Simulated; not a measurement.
Starting geometry of a relaxation of a model of amorphous Zr₂₀O₄₃W, as a machine-learned potential (CHGNet) left it. It is a model cell: composition and starting density were chosen by hand, and all elements were melted together.

```
CELL_PARAMETERS angstrom
      9.38928     0.00000     0.00000
      0.00000     9.38928     0.00000
      0.00000     0.00000     9.38928
ATOMIC_POSITIONS crystal
  Zr 0.41891 0.12175 0.42691
  Zr 0.78678 0.08558 0.32540
  Zr 0.09617 0.41292 0.96105
  Zr 0.57060 0.23344 0.11171
  Zr 0.74653 0.42757 0.77899
  Zr 0.91380 0.74973 0.76360
  Zr 0.30630 0.53063 0.69438
  Zr 0.91440 0.10518 0.95266
  Zr 0.04965 0.07681 0.56789
  Zr 0.18125 0.76240 0.42918
  Zr 0.29820 0.44065 0.27682
  Zr 0.18665 0.04392 0.17963
  Zr 0.53566 0.76667 0.64695
  Zr 0.59188 0.44436 0.45848
  Zr 0.55980 0.81757 0.28282
  Zr 0.56024 0.58833 0.01726
  Zr 0.90975 0.73405 0.16272
  Zr 0.65825 0.07380 0.67935
  Zr 0.24681 0.73484 0.00040
  Zr 0.29835 0.10689 0.82029
  O  0.52132 0.43789 0.20755
  O  0.02628 0.06607 0.33150
  O  0.09442 0.20742 0.05430
  O  0.30926 0.94308 0.34464
  O  0.41702 0.66883 0.85382
  O  0.33541 0.64211 0.33514
  O  0.80114 0.18856 0.13360
  O  0.61833 0.38653 0.95071
  O  0.06400 0.08604 0.78559
  O  0.13273 0.62580 0.83278
  O  0.24598 0.34850 0.79998
  O  0.38358 0.36932 0.47668
  O  0.92293 0.86898 0.96395
  O  0.46817 0.97939 0.75004
  O  0.98375 0.66432 0.36601
  O  0.32789 0.74984 0.59898
  O  0.27253 0.51164 0.06665
  O  0.03977 0.85189 0.59992
  O  0.41624 0.18225 0.97718
  O  0.12825 0.81309 0.18299
  O  0.60991 0.22922 0.36481
  O  0.64941 0.29383 0.63295
  O  0.71571 0.10927 0.87776
  O  0.78643 0.87941 0.29080
  O  0.01275 0.30177 0.55857
  O  0.08469 0.40390 0.30234
  O  0.73146 0.62924 0.87016
  O  0.53393 0.53314 0.66211
  O  0.23902 0.95343 0.97196
  O  0.60392 0.67613 0.45157
  O  0.88220 0.55918 0.64215
  O  0.69367 0.67827 0.15767
  O  0.80068 0.43625 0.38593
  O  0.56862 0.02617 0.21010
  O  0.97219 0.55895 0.06255
  O  0.43841 0.75936 0.10636
  O  0.26935 0.11429 0.58737
  O  0.74018 0.85829 0.69919
  O  0.91462 0.32574 0.86566
  O  0.55911 0.95427 0.49012
  O  0.83141 0.08379 0.54226
  O  0.15554 0.55463 0.53918
  O  0.32611 0.20692 0.24521
  W  0.97904 0.46845 0.46136
```

Computed with PBE, scalar-relativistic without spin-orbit coupling (plane waves to 420 eV, PAW). Sampling: the zone centre alone; Fermi-Dirac width 0.02 eV; no spin polarisation. The cell may change its shape at fixed volume.

Bonds are counted up to Zr-Zr 3.41 Å, Zr-O 2.92 Å, Zr-W 3.22 Å, O-O 1.58 Å, O-W 2.51 Å, W-W 3.04 Å. Two cations that share two anions don't count as bonded, nor two that share one unless they lie closer than Zr-Zr 3.32 Å, Zr-W 3.14 Å, W-W 2.95 Å.

Task: What does the relaxation do?

Result: The energy falls by 48 meV/atom in 43 steps, and the largest force component goes from 0.84 to 0.025 eV/Å. Self-consistency was reached. Stress components of up to 1.9 GPa stay. Mean coordination at one set of cut-offs (metal atoms count anions alone where O, N, F or Cl are present): Zr 6.55 to 6.80, O 3.19 to 3.30, W 6.00 to 6.00.

Task: Which 12 atoms move most, and how (Å, apart from the cell's own change and a common shift)?

Result: 
| atom | dx | dy | dz |
|---|---|---|---|
| O54 | -1.32 | -0.51 | 0.47 |
| O22 | -0.46 | -0.34 | -1.35 |
| O24 | -1.13 | 0.43 | 0.63 |
| O55 | 0.40 | 0.89 | -0.30 |
| O51 | -0.35 | -0.64 | -0.50 |
| O43 | 0.52 | 0.47 | -0.46 |
| O34 | 0.15 | 0.62 | 0.31 |
| O53 | 0.10 | -0.58 | -0.35 |
| Zr17 | 0.12 | 0.56 | 0.14 |
| O39 | -0.15 | -0.32 | 0.48 |
| O45 | 0.20 | -0.20 | -0.49 |
| Zr6 | 0.13 | 0.02 | 0.55 |
